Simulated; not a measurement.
## Energy of CdSe (space group No. 129) less that of zinc-blende CdSe, by level of theory

No measured value is used here. The No. 129 cell is a hypothetical layered structure of the litharge type. Its c axis relaxes to 5.52 Å under PBE, 4.30 Å under PBEsol and 3.87 Å under PBE-D3(BJ), so the levels compare quite different layer spacings.

| level (code) | value (meV/atom) |
|---|---|
| PBE | 416 |
| PBEsol | 443 |
| PBE-D3(BJ) | ? |

Problem. Some entries are withheld; supply them.

Solution. 
- PBE-D3(BJ), value (meV/atom): 432

Each level is taken at its own relaxed cell. The program's density-functional and Hartree–Fock values are scalar-relativistic unless marked +SOC, with PAW data made under PBE.
